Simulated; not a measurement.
**A computed series for As: element substitutions**

Consider As in the A7 type structure (space group R-3m, No. 166; layered).

```cif
data_As2
_chemical_formula_sum 'As2'
_space_group_name_H-M_alt 'P 1'
_space_group_IT_number 1
_cell_length_a 4.18501
_cell_length_b 4.18501
_cell_length_c 4.18501
_cell_angle_alpha 53.373
_cell_angle_beta 53.373
_cell_angle_gamma 53.373
loop_
_space_group_symop_operation_xyz
  'x, y, z'
loop_
_atom_site_label
_atom_site_type_symbol
_atom_site_fract_x
_atom_site_fract_y
_atom_site_fract_z
_atom_site_occupancy
As1 As 0.22595 0.22595 0.22595 1
As2 As 0.77405 0.77405 0.77405 1
```

Each row replaces one element on all its sites; cell and atoms are relaxed.

Computed with plane-wave PAW DFT at the r2SCAN+rVV10 level (unnamed code 500 eV), without spin-orbit coupling, earlier PAW set.

```csv
case,shortest interatomic distance,density,space group
base,2.516 Å,5.68 g/cm³,R-3m (No. 166)
As → In,3.062 Å,7.20 g/cm³,R-3m (No. 166)
As → Ge,2.671 Å,6.33 g/cm³,Pm-3m (No. 221)
As → Bi,3.069 Å,9.78 g/cm³,R-3m (No. 166)
As → Pb,3.210 Å,10.65 g/cm³,R-3m (No. 166)
```

Stability against distortions was not tested. As relaxed here, Ge is a hypothetical phase, not in the database extracts checked. For In in this form, whether it has been made was not checked. In, Ge and Pb left the A7 type on relaxing: Ge became simple cubic, and In and Pb became rhombohedral with one atom per primitive cell, though their space group is still R-3m. This is not the structure that In has at room temperature and ambient pressure. This is not the structure that Pb has at room temperature and ambient pressure.
